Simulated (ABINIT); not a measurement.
ABINIT run on CdTe (F-43m, 2 atoms in the cell): self-consistent single point.

Method of the run: PBEsol, PAW (JTH v2.0 PBE PAW, files made for PBE) (plane waves; ABINIT).

```
CdTe
1.0
    0.00000     3.29196     3.29196
    3.29196     0.00000     3.29196
    3.29196     3.29196     0.00000
Cd Te
1 1
Direct
  0.00000   0.00000   0.00000
  0.25000   0.25000   0.25000
```

Reference input (self-consistent single point, DFT, PBE, plane waves, PAW (JTH v2.0 PBE PAW)): pseudos = [Cd.GGA_PBE-JTH.xml, Te.GGA_PBE-JTH.xml]; ecut = 40 Ry; pawecutdg = 80 Ry; pawxcdev = 0; ixc = 11; occopt = 1; ngkpt = 9 9 9; nshiftk = 1; shiftk = 0 0 0; potentials = JTH v2.0 PBE PAW; nband = 12; kptopt = 1. This run's input differs from it in these lines:

```diff
@@ -18,3 +18,3 @@
 pawxcdev 0
-ixc 11
+ixc -116133
 occopt 1
```

The program printed (abridged):

```
--- !BeginCycle
solver: {iscf: 17, nstep: 100, nline: 4, wfoptalg: 10, }
tolerances: {tolvrs: 1.00E-10, }
...

     iter   Etot(hartree)      deltaE(h)  residm     nres2
 ETOT  1  -55.838097366016    -5.584E+01 1.819E-01 3.894E+00
 ETOT  2  -56.028791794267    -1.907E-01 4.769E-01 4.626E+03
 ETOT  3  -55.917403333098     1.114E-01 9.638E-02 1.728E+00
 ETOT  4  -55.922591156260    -5.188E-03 9.617E-02 7.620E-02
 ETOT  5  -55.922813303060    -2.221E-04 3.625E-01 1.376E-02
   [... 27 lines left out ...]
 ETOT 33  -55.922957590686    -1.959E-10 1.334E-03 1.471E-09
 ETOT 34  -55.922957590449     2.371E-10 1.752E-03 8.587E-09
 ETOT 35  -55.922957590790    -3.407E-10 1.140E-03 3.693E-10
 ETOT 36  -55.922957590856    -6.570E-11 1.499E-03 8.171E-11
 At SCF step   36       nres2   =  8.17E-11 < tolvrs=  1.00E-10 =>converged.

 Cartesian components of stress tensor (hartree/bohr^3)
  sigma(1 1)=  5.32250943E-05  sigma(3 2)=  0.00000000E+00
  sigma(2 2)=  5.32250943E-05  sigma(3 1)=  0.00000000E+00
  sigma(3 3)=  5.32250943E-05  sigma(2 1)=  0.00000000E+00

 ----iterations are completed or convergence reached----

 reduced coordinates (array xred) for    2 atoms
       0.000000000000      0.000000000000      0.000000000000
       0.250000000000      0.250000000000      0.250000000000
 cartesian forces (eV/Angstrom) at end:
    1     -0.00000000000000     0.00000000000000     0.00000000000000
    2      0.00000000000000    -0.00000000000000    -0.00000000000000
 frms,max,avg= 8.3241680E-30 1.3041465E-29   0.000E+00  0.000E+00  0.000E+00 e/A
   [... lines left out ...]
 Fermi (or HOMO) energy (hartree) =  -0.11037   Average Vxc (hartree)=  -0.30846
 Fermi (or HOMO) energy (eV) =  -3.00345   Average Vxc (eV)=  -8.39373
   [... lines left out ...]
local_psp           : -4.69360126814611E+01
total_energy        : -5.59229548175523E+01
total_energy_eV     : -1.52174099012585E+03
...

-Cartesian components of stress tensor (GPa)         [Pressure= -1.5659E+00 GPa]
- sigma(1 1)=  1.56593608E+00  sigma(3 2)=  0.00000000E+00
- sigma(2 2)=  1.56593608E+00  sigma(3 1)=  0.00000000E+00
- sigma(3 3)=  1.56593608E+00  sigma(2 1)=  0.00000000E+00

 Calculation completed.
```

The run converged in 36 iterations. Against the reference run the pressure goes from 0.58 to -1.57 GPa and the gap on the mesh goes from 0.635 to 0.527 eV.

The starting cell comes from a database of computed structures (which also holds hypothetical and non-ambient phases and stackings), without a prior relaxation at this level. Its lattice was rescaled by a random factor within 2.5 % of one. Spin-orbit coupling is off. The potentials were made for another functional than the one used.

Cost on one core of a shared machine: roughly 2 min.
